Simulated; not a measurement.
**SiS2 (I-42d, No. 122, 6 atoms in the cell; start COD 1528804; the formula has other measured phases): band gap by level of theory**

No measured value is used here.

```tsv
level (code)	value (eV)
PBEsol	2.83 (indirect)
r²SCAN	3.30 (indirect)
HSE06	3.96 (indirect)
PBE0	4.68 (indirect)
r²SCAN0	4.87 (indirect)
G0W0@PBEsol	4.28 (indirect)
G0W0@PBEsol+SOC	4.27
```

Computed values are for a static lattice.  G0W0@PBEsol, G0W0@PBEsol+SOC: the correction to the complete basis was taken at k points off the band edges. G0W0@PBEsol+SOC: spin–orbit coupling enters as the shift of the gap found with a semilocal functional. Values are at the measured cell. Cutoffs and k meshes differ between the levels. The program's density-functional and Hartree–Fock values are scalar-relativistic unless marked +SOC, with PAW data made under PBE.

The program is a code for electronic structure.
